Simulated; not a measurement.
Model: Si(100) 2x1 dimer surface, one row of 4 dimers, 5 layers, bottom layer H-capped and fixed, every top atom capped by H; cell 7.7 x 15.3 Å; two neighbouring H replaced by OH; about 5 Å thick over the host's atoms, 24 atoms held; the lower dihydride is canted and the layers over it are shifted sideways by a few tenths of an Å, alike in all states. These are PBE-D3(BJ) (plane waves to 420 eV, PAW) values and carry that method's errors. k mesh 2 x 1 x 1. The slab states were run without spin polarisation. A thicker slab, a larger cell or a denser mesh can move such energies by a tenth of an eV or more. All energies are electronic energies at 0 K, without vibrations. Each state was relaxed from one prepared geometry.

One H2O a cell is brought to the surface left by an earlier step (GeCl4 exchanges a ligand with a surface O-H group and HCl forms), after HCl has left. Relaxed result near the molecule:

| atom | x (Å) | y (Å) | z (Å) |
|---|---|---|---|
| H(30) | 8.821 | 4.418 | 9.018 |
| H(31) | 4.594 | 4.383 | 8.992 |
| Si(34) | 4.086 | 8.322 | 7.578 |
| H(60) | 1.132 | 12.117 | 8.997 |
| H(61) | 4.596 | 12.091 | 9.002 |
| O(62) | 4.754 | 8.501 | 9.128 |
| O(64) | 1.076 | 8.356 | 9.200 |
| H(65) | 1.537 | 8.984 | 9.812 |
| Ge(a0) | 5.030 | 7.447 | 10.504 |
| Cl(a2) | 6.645 | 6.088 | 10.203 |
| Cl(a3) | 3.248 | 6.360 | 11.009 |
| Cl(a4) | 5.487 | 8.779 | 12.130 |
| O(b0) | 2.481 | 10.128 | 10.812 |
| H(b1) | 3.285 | 10.408 | 10.339 |
| H(b2) | 2.821 | 9.724 | 11.629 |

**Question.** What is the adsorption energy against the free H2O and the slab before, and how much of it is dispersion?

**Answer.** -0.41 eV (negative: bound); the D3 term gives -0.16 eV of it. Its closest contacts to the rest of the cell: O(b0)...H(65) 1.79 Å, H(b1)...H(65) 2.32 Å, H(b2)...H(65) 2.34 Å.
